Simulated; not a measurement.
## Migration barriers: interstitial Cu in diamond, charge state +1

Defect: interstitial Cu in diamond, charge state +1. Computed with PBE, PAW (plane waves to 420 eV).

216-site cell at the relaxed PBE lattice, the Γ point alone, smearing 0.01 eV, spin-restricted, no finite-size correction. No zero-point or tunnelling terms. The host's phase is taken as given; its stability against other phases was not computed. The charge state is imposed; whether it is stable for some Fermi level was not computed. Sites that were not tried may lie lower.

Barriers: single points on a 2×2×2 k-point mesh shifted by half a step at the bands' geometries.

```tsv
Route	Start site over the lowest site run (eV)	Hop (Å)	Forward barrier (eV)	Backward barrier (eV)	Neighbours at the start	Neighbours at the saddle	Saddle order	Forward, on the band's own sampling (eV)
a direct jump of one Cu atom	0.00	1.55	0.37	0.37	4 C at 1.74, 6 C at 1.92 Å	6 C at 1.74 Å	not checked, on a symmetry element	0.41
```

Paths come from CI-NEB runs.  A band can be held on a symmetry element, so unchecked saddle points there may be too high. A further band (a direct jump of one Cu atom, 2.96 Å) gave 0.048 eV forward on its own sampling, 0.048 eV above the lowest site run, but the program raised a warning about the band's end points, so it is not taken as a result.
